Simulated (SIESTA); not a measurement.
Short convergence ladders for HfN (I4mm, 2 atoms in the cell)

```yaml
crystal:
  lattice:
    - [0.00000, 2.24870, 2.24870]
    - [2.24870, 0.00000, 2.24870]
    - [2.24870, 2.24870, 0.00000]
  atoms:
    - { symbol: Hf, position: [0.01112, 0.01112, 0.98888] }
    - { symbol: N, position: [0.50000, 0.50000, 0.50000] }
```

Base method: GGA PBEsol, numerical atomic orbitals DZP, PseudoDojo PBEsol standard norm-conserving potentials (rewritten from UPF to PSML) (SIESTA).

Base settings: XC.functional = GGA; XC.authors = PBEsol; potentials = PseudoDojo PBEsol standard; PAO.BasisSize = DZP; PAO.EnergyShift = 0.01 Ry; MeshCutoff = 400 Ry; kgrid.MonkhorstPack = 6 6 6; OccupationFunction = FD; ElectronicTemperature = 1160.45 K; MaxSCFIterations = 150.

**The k-point mesh**

The second cell is the first with its lattice scaled by 0.98.

Only quantities that move along the ladder and can be compared are tabulated.

```csv
kgrid.MonkhorstPack,free energy less the last step's (meV/atom),energy of the compressed cell less the first (meV/atom),pressure (GPa),largest difference of a force vector from the last step's (eV/Å)
2 2 2,68.36,57.25,3.46,0.686
4 4 4,2.22,54.86,3.36,0.019
6 6 6,-16.61,51.70,2.64,0.016
7 7 7,8.16,53.72,3.14,0.005
9 9 9,-5.04,52.36,2.83,0.009
11 11 11,2.01,52.94,2.96,0.001
13 13 13,-0.23,52.51,2.87,0.000
18 18 18,0.00,52.63,2.89,0.000
```

Coarsest kgrid.MonkhorstPack that holds the pressure within 0.2 GPa of the last step, with all finer ones: 9 9 9; the step before is off by 0.25 GPa.

Coarsest kgrid.MonkhorstPack that holds the energy of the compressed cell less the first within 2 meV/atom of the last step, with all finer ones: 6 6 6; the step before is off by 2.2 meV/atom.

The energy difference between the two cells stays within 1 meV/atom of the last step's from 9 9 9 on, the total only from 13 13 13 on: much of the error is common to both cells and cancels.

**The k-point mesh at a smearing width of 0.05 eV**

In this ladder: ElectronicTemperature = 580.23 K.

The second cell is the first with its lattice scaled by 0.98.

Only quantities that move along the ladder and can be compared are tabulated.

```tsv
kgrid.MonkhorstPack	free energy less the last step's (meV/atom)	energy of the compressed cell less the first (meV/atom)	pressure (GPa)	largest difference of a force vector from the last step's (eV/Å)
5 5 5	-8.64	52.27	2.81	0.030
6 6 6	-18.18	51.65	2.63	0.003
8 8 8	9.58	53.97	3.18	0.004
11 11 11	2.85	52.66	2.90	0.004
17 17 17	0.46	52.26	2.81	0.002
20 20 20	0.19	52.26	2.81	0.001
30 30 30	0.00	52.27	2.81	0.000
```

Coarsest kgrid.MonkhorstPack that holds the forces within 0.02 eV/Å of the last step, with all finer ones: 6 6 6; the step before is off by 0.030 eV/Å.

Coarsest kgrid.MonkhorstPack that holds the free energy within 2 meV/atom of the last step, with all finer ones: 17 17 17; the step before is off by 2.8 meV/atom.

Coarsest kgrid.MonkhorstPack that holds the energy of the compressed cell less the first within 0.2 meV/atom of the last step, with all finer ones: 17 17 17; the step before is off by 0.39 meV/atom.

The energy difference between the two cells stays within 1 meV/atom of the last step's from 11 11 11 on, the total only from 17 17 17 on: much of the error is common to both cells and cancels.

**The width of Gaussian smearing**

In this ladder: kgrid.MonkhorstPack = 10 10 10; OccupationFunction = MP; OccupationMPOrder = 0.

Narrow widths need finer meshes than wide ones, so the last steps can hold mesh noise.

Only quantities that move along the ladder and can be compared are tabulated; pressure and forces are left out, as mesh noise rules them at narrow widths.

| ElectronicTemperature | free energy less the last step's (meV/atom) |
|---|---|
| 11604.5 K | -71.87 |
| 5802.26 K | -18.46 |
| 3481.36 K | -6.22 |
| 1160.45 K | 0.00 |

Widest ElectronicTemperature that holds the free energy within 5 meV/atom: not settled: the last two steps still differ by 6.2 meV/atom, over half the tolerance, so the ladder does not show it.

On the base run: the starting cell has typed, rounded lattice constants, without a prior relaxation at this level. Its lattice was rescaled by up to half a per cent. One atom was moved a little off its site on purpose. Values carry the incompleteness of an atom-centred basis.

Left out of this page: 2 runs of the series outside the window shown, repeating another row's setting, or not comparable.
